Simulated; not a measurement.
Consider MgAl2O4 in the spinel structure (space group Fd-3m, No. 227; a = 8.1687 Å). Axes: x, y, z lie along the cube axes.

Method: PBE, PAW, cutoff 420 eV, no spin-orbit coupling.

For the base:

| Property | Value |
|---|---|
| Shortest interatomic distance | 1.938 Å |
| Band gap | 5.12 eV |

Now apply this change: compressive biaxial strain of 0.52 % in the plane normal to [110], as in epitaxy on a mismatched substrate; the out-of-plane cell vector and the atoms relax.

Problem. What happens to the shortest interatomic distance?

Solution. The shortest interatomic distance falls by 0.008 Å to 1.930 Å.

Problem. How does this affect the band gap?

Solution. The band gap grows by 0.035 eV (5.12 eV → 5.16 eV).

Problem. What happens to the in-plane stress?

Solution. The mean in-plane stress (compression positive) amounts to +2.0 GPa.

Problem. How does this affect the out-of-plane strain?

Solution. The out-of-plane strain amounts to +0.31 %.

Whether these cells are dynamically stable was not tested.
